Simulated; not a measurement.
Consider the formation energy of the neutral Sn_Ge in Ge (diamond, Fd-3m). Reaction: Sn (white tin) + 53 Ge (diamond) → cell A.

Cell A: a supercell of 54 sites of Ge (diamond, Fd-3m) with Sn on a Ge site (4 Ge at 2.61 Å); spin state with PBE: run without spin, k-point mesh 2×2×2.
```yaml
crystal:
  lattice:
    - [12.22156, 0.00000, 0.00000]
    - [6.11078, 10.58418, 0.00000]
    - [6.11078, 3.52806, 9.97886]
  atoms:
    - { symbol: Ge, position: [0.00006, 0.00001, 0.00014] }
    - { symbol: Ge, position: [0.08342, 0.08321, 0.08349] }
    - { symbol: Ge, position: [0.00004, 0.99997, 0.33353] }
    - { symbol: Ge, position: [0.08346, 0.08327, 0.41686] }
    - { symbol: Ge, position: [0.00009, 0.99999, 0.66677] }
    - { symbol: Ge, position: [0.08339, 0.08312, 0.75025] }
    - { symbol: Ge, position: [0.00010, 0.33325, 0.00011] }
    - { symbol: Ge, position: [0.08337, 0.41666, 0.08346] }
    - { symbol: Ge, position: [0.00008, 0.33331, 0.33350] }
    - { symbol: Ge, position: [0.08173, 0.41661, 0.41668] }
    - { symbol: Ge, position: [0.00032, 0.33295, 0.66678] }
    - { symbol: Ge, position: [0.08163, 0.41656, 0.75195] }
    - { symbol: Ge, position: [0.00019, 0.66657, 0.00007] }
    - { symbol: Ge, position: [0.08324, 0.75012, 0.08337] }
    - { symbol: Ge, position: [0.00023, 0.66671, 0.33320] }
    - { symbol: Ge, position: [0.08168, 0.75182, 0.41673] }
    - { symbol: Ge, position: [0.00026, 0.66665, 0.66683] }
    - { symbol: Ge, position: [0.08327, 0.75010, 0.75019] }
    - { symbol: Ge, position: [0.33346, 0.99993, 0.00012] }
    - { symbol: Ge, position: [0.41684, 0.08328, 0.08343] }
    - { symbol: Ge, position: [0.33350, 0.99988, 0.33346] }
    - { symbol: Ge, position: [0.41673, 0.08148, 0.41677] }
    - { symbol: Ge, position: [0.33321, 0.00006, 0.66686] }
    - { symbol: Ge, position: [0.41676, 0.08151, 0.75196] }
    - { symbol: Ge, position: [0.33341, 0.33332, 0.00014] }
    - { symbol: Ge, position: [0.41676, 0.41667, 0.08160] }
    - { symbol: Ge, position: [0.32951, 0.32928, 0.32939] }
    - { symbol: Sn, position: [0.41677, 0.41662, 0.41678] }
    - { symbol: Ge, position: [0.32942, 0.32930, 0.67876] }
    - { symbol: Ge, position: [0.41668, 0.41660, 0.75199] }
    - { symbol: Ge, position: [0.33308, 0.66676, 0.00032] }
    - { symbol: Ge, position: [0.41681, 0.75179, 0.08166] }
    - { symbol: Ge, position: [0.32947, 0.67859, 0.32945] }
    - { symbol: Ge, position: [0.41677, 0.75174, 0.41679] }
    - { symbol: Ge, position: [0.33310, 0.66671, 0.66690] }
    - { symbol: Ge, position: [0.41675, 0.74992, 0.75018] }
    - { symbol: Ge, position: [0.66676, 0.99993, 0.00008] }
    - { symbol: Ge, position: [0.75017, 0.08317, 0.08333] }
    - { symbol: Ge, position: [0.66683, 0.00007, 0.33317] }
    - { symbol: Ge, position: [0.75189, 0.08150, 0.41677] }
    - { symbol: Ge, position: [0.66685, 0.00013, 0.66686] }
    - { symbol: Ge, position: [0.75019, 0.08328, 0.75019] }
    - { symbol: Ge, position: [0.66684, 0.33299, 0.00029] }
    - { symbol: Ge, position: [0.75194, 0.41659, 0.08168] }
    - { symbol: Ge, position: [0.67875, 0.32930, 0.32948] }
    - { symbol: Ge, position: [0.75193, 0.41660, 0.41680] }
    - { symbol: Ge, position: [0.66678, 0.33310, 0.66689] }
    - { symbol: Ge, position: [0.75017, 0.41659, 0.75015] }
    - { symbol: Ge, position: [0.66690, 0.66669, 0.00023] }
    - { symbol: Ge, position: [0.75030, 0.75004, 0.08330] }
    - { symbol: Ge, position: [0.66686, 0.66669, 0.33313] }
    - { symbol: Ge, position: [0.75009, 0.74993, 0.41681] }
    - { symbol: Ge, position: [0.66675, 0.66660, 0.66682] }
    - { symbol: Ge, position: [0.75011, 0.74998, 0.75009] }
```

Reference: Sn (white tin, I4₁/amd), 2 atoms in the cell, k-point mesh 22×22×22 on the run's own vectors. Conventional cell: a = b = 5.9457 Å, c = 3.2170 Å, α = β = γ = 90.00°.

Reference: Ge (diamond, Fd-3m), 54 atoms in the cell, the relaxed perfect crystal repeated, atoms not moved again, k-point mesh 2×2×2 on the run's own vectors.

Plane-wave PAW calculations with the program, its default PAW set, cutoff 500 eV. The structures are at rest with PBE, within the held lattices; other levels are single points on them. Neutral cells; Fermi-Dirac smearing of at most 0.10 eV in the solids, energies taken to zero width. The lattices are those relaxed with PBE, so at other levels the solids can be strained. Larger cells are relaxed from a start prepared with the learned potential CHGNet till forces fall under 0.03 eV/Å, which some starts already meet. A dispersion term (D3(BJ), or D4 for r2SCAN) was computed beside these levels and is taken off wherever the name lacks it. The PAW files were made for PBE and serve at the other functionals too. Space groups of crystals are read within 0.01 Å. No zero-point or thermal terms. No structure search was made; lower ones may exist. Spin-orbit coupling is left out. No correction for cell size. Mesh and cell size may move defect energies by 0.1 eV or more. Cell A has symmetry F-43m within 0.02 Å and got no random move, so less symmetric positions, which may lie lower, weren't tried.

What value does r2SCAN give?

0.02 eV, for Sn (white tin) + 53 Ge (diamond) → cell A.
